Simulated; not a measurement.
# How far to go with zone-centre phonons against the mesh: AlB₂ (P6/mmm, 3 atoms in the cell)

```yaml
crystal:
  lattice:
    - [1.50049, -2.59892, 0.00000]
    - [1.50049, 2.59892, 0.00000]
    - [0.00000, 0.00000, 3.25022]
  atoms:
    - { symbol: Al, position: [0.00000, 0.00000, 0.00000] }
    - { symbol: B, position: [0.33333, 0.66667, 0.50000] }
    - { symbol: B, position: [0.66667, 0.33333, 0.50000] }
```

Method of the run: PBEsol, default PAW files made with PBE (plane waves).

Base settings: basis.ecutwfc = 30.9 Ry; kpoints.mp_grid.grid = 13 13 10; hamiltonian.xc = pbesol; hamiltonian.pseudopotentials = {kind: paw} (the program's default PAW files); scf.occupations.method = gaussian; scf.occupations.width = 0.0073 Ry.

In this ladder: phonons.method = dfpt.

Frequencies are those of the unrelaxed cell, without the LO-TO term of polar crystals.

Only quantities that move along the ladder and can be compared are tabulated.

Core times come from one kind of shared machine, to one figure; runs under 30 s give none.

The starting cell has typed, rounded lattice constants, without a prior relaxation at this level. Its lattice was rescaled by up to half a per cent.

| kpoints.mp_grid.grid | highest zone-centre frequency (cm⁻¹) | lowest optical frequency (cm⁻¹) | core time / last (rough) |
|---|---|---|---|
| 4 4 3 | 1020.1 | 302.9 | – |
| 4 4 4 | 1003.4 | 291.8 | – |
| 5 5 4 | 1015.9 | 299.6 | – |
| 6 6 5 | 997.0 | 304.5 | – |
| 8 8 6 | 998.6 | 300.1 | – |
| 10 10 8 | 954.1 | 300.4 | – |
| 12 12 10 | 960.2 | 301.9 | – |
| 15 15 12 | 982.6 | 301.6 | 0.2 |
| 19 19 15 | 986.1 | 301.5 | 0.3 |
| 23 23 19 | 968.6 | 301.3 | 0.5 |
| 29 29 23 | 976.8 | 301.5 | 1 |

Coarsest kpoints.mp_grid.grid that holds the highest zone-centre frequency within 5 cm⁻¹: not settled: the last two steps still differ by 8.1 cm⁻¹, over half the tolerance, so the ladder does not show it.

Coarsest kpoints.mp_grid.grid that holds the lowest optical frequency within 5 cm⁻¹ of the last step, with all finer ones: 5 5 4; the step before is off by 9.7 cm⁻¹.

Two neighbours can agree and both be off: 6 6 5 and 8 8 6 differ by 1.5 cm⁻¹ in the highest zone-centre frequency, yet lie about 22 cm⁻¹ from the last step.

Keys are those of the program.
